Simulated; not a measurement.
Starting geometry of a relaxation of a model of amorphous Mg14Te42, as a machine-learned potential (CHGNet) left it. It is a model cell: composition and starting density were chosen by hand, and all elements were melted together.

```yaml
crystal:
  lattice:
    - [12.13057, 0.00000, 0.00000]
    - [0.00000, 12.13057, 0.00000]
    - [0.00000, 0.00000, 12.13057]
  atoms:
    - { symbol: Mg, position: [0.39722, 0.08928, 0.62720] }
    - { symbol: Mg, position: [0.39363, 0.95308, 0.36031] }
    - { symbol: Mg, position: [0.97370, 0.32732, 0.47275] }
    - { symbol: Mg, position: [0.49769, 0.68305, 0.71527] }
    - { symbol: Mg, position: [0.26680, 0.42703, 0.97644] }
    - { symbol: Mg, position: [0.95169, 0.40677, 0.88548] }
    - { symbol: Mg, position: [0.04649, 0.01531, 0.87338] }
    - { symbol: Mg, position: [0.70576, 0.19426, 0.53132] }
    - { symbol: Mg, position: [0.52484, 0.78402, 0.05090] }
    - { symbol: Mg, position: [0.52549, 0.35052, 0.28425] }
    - { symbol: Mg, position: [0.59500, 0.12786, 0.02029] }
    - { symbol: Mg, position: [0.65936, 0.80545, 0.41867] }
    - { symbol: Mg, position: [0.07581, 0.68754, 0.55946] }
    - { symbol: Mg, position: [0.98281, 0.92535, 0.29925] }
    - { symbol: Te, position: [0.38861, 0.62469, 0.92515] }
    - { symbol: Te, position: [0.59285, 0.95182, 0.21369] }
    - { symbol: Te, position: [0.85470, 0.74053, 0.72936] }
    - { symbol: Te, position: [0.08941, 0.78429, 0.79290] }
    - { symbol: Te, position: [0.72838, 0.50248, 0.95002] }
    - { symbol: Te, position: [0.98331, 0.09250, 0.63573] }
    - { symbol: Te, position: [0.07100, 0.58616, 0.99934] }
    - { symbol: Te, position: [0.74274, 0.25857, 0.16634] }
    - { symbol: Te, position: [0.18241, 0.07250, 0.30124] }
    - { symbol: Te, position: [0.31878, 0.40212, 0.45023] }
    - { symbol: Te, position: [0.50053, 0.16101, 0.42701] }
    - { symbol: Te, position: [0.25565, 0.38936, 0.22007] }
    - { symbol: Te, position: [0.53727, 0.53715, 0.09089] }
    - { symbol: Te, position: [0.79367, 0.03782, 0.90213] }
    - { symbol: Te, position: [0.41245, 0.97959, 0.95197] }
    - { symbol: Te, position: [0.04127, 0.53282, 0.36782] }
    - { symbol: Te, position: [0.71437, 0.42778, 0.43814] }
    - { symbol: Te, position: [0.27641, 0.26933, 0.77184] }
    - { symbol: Te, position: [0.59006, 0.32339, 0.85320] }
    - { symbol: Te, position: [0.36693, 0.72579, 0.25991] }
    - { symbol: Te, position: [0.48712, 0.86847, 0.56631] }
    - { symbol: Te, position: [0.17043, 0.88536, 0.44538] }
    - { symbol: Te, position: [0.81435, 0.97338, 0.50947] }
    - { symbol: Te, position: [0.02049, 0.47322, 0.66213] }
    - { symbol: Te, position: [0.26170, 0.94111, 0.76763] }
    - { symbol: Te, position: [0.76125, 0.78126, 0.18590] }
    - { symbol: Te, position: [0.17917, 0.20537, 0.54995] }
    - { symbol: Te, position: [0.70473, 0.59769, 0.59889] }
    - { symbol: Te, position: [0.14587, 0.74118, 0.15965] }
    - { symbol: Te, position: [0.40414, 0.25756, 0.09843] }
    - { symbol: Te, position: [0.88643, 0.44130, 0.12565] }
    - { symbol: Te, position: [0.66654, 0.80865, 0.85048] }
    - { symbol: Te, position: [0.10993, 0.23695, 0.93993] }
    - { symbol: Te, position: [0.30292, 0.59738, 0.59466] }
    - { symbol: Te, position: [0.87026, 0.14736, 0.33835] }
    - { symbol: Te, position: [0.89061, 0.70664, 0.38280] }
    - { symbol: Te, position: [0.21871, 0.96393, 0.08605] }
    - { symbol: Te, position: [0.85921, 0.30152, 0.68817] }
    - { symbol: Te, position: [0.92069, 0.92334, 0.06347] }
    - { symbol: Te, position: [0.54346, 0.59443, 0.34560] }
    - { symbol: Te, position: [0.61064, 0.11076, 0.75243] }
    - { symbol: Te, position: [0.45265, 0.42078, 0.67393] }
```

These are PBE-D3(BJ), scalar-relativistic without spin-orbit coupling, PAW (unnamed code default set, large-core Te) (plane waves to 420 eV) values and carry that method's errors. Sampling: one k-point at (1/4, 1/4, 1/4); Fermi-Dirac width 0.05 eV; no spin polarisation. The cell may change its volume and shape.

Cut-offs for bonds: Mg-Mg 3.38 Å, Mg-Te 3.36 Å, Te-Te 3.24 Å.

### Question
What does the relaxation do?

### Answer
The energy falls by 192 meV/atom in 50 steps, and the largest force component goes from 0.89 to 0.011 eV/Å. The run converged. The volume changes by -3.5 %, to 1721.8 Å³ (the energy change holds a step of up to some meV/atom where a fresh plane-wave basis is taken at the new cell). Stress components of up to 0.0 GPa stay. Mean coordination at one set of cut-offs (metal atoms count anions alone where O, N, F or Cl are present): Mg 6.14 to 5.36, Te 4.14 to 3.74.

### Question
Which 12 atoms move most, and how (Å, apart from the cell's own change and a common shift)?

### Answer

```json
[
 {"atom": "Mg11", "dx": "1.96", "dy": "-0.17", "dz": "1.71"},
 {"atom": "Te19", "dx": "0.83", "dy": "0.94", "dz": "-1.91"},
 {"atom": "Te45", "dx": "0.29", "dy": "1.47", "dz": "-1.29"},
 {"atom": "Mg9", "dx": "-1.62", "dy": "-1.01", "dz": "0.31"},
 {"atom": "Te52", "dx": "-0.66", "dy": "-1.16", "dz": "0.92"},
 {"atom": "Te17", "dx": "-0.40", "dy": "1.11", "dz": "-0.85"},
 {"atom": "Mg1", "dx": "-1.26", "dy": "-0.41", "dz": "0.41"},
 {"atom": "Te53", "dx": "-0.48", "dy": "-0.74", "dz": "0.99"},
 {"atom": "Te18", "dx": "-0.69", "dy": "0.49", "dz": "-0.99"},
 {"atom": "Te55", "dx": "-1.00", "dy": "-0.64", "dz": "-0.52"},
 {"atom": "Te30", "dx": "-0.56", "dy": "-0.85", "dz": "-0.78"},
 {"atom": "Te33", "dx": "-0.18", "dy": "-1.13", "dz": "0.44"}
]
```
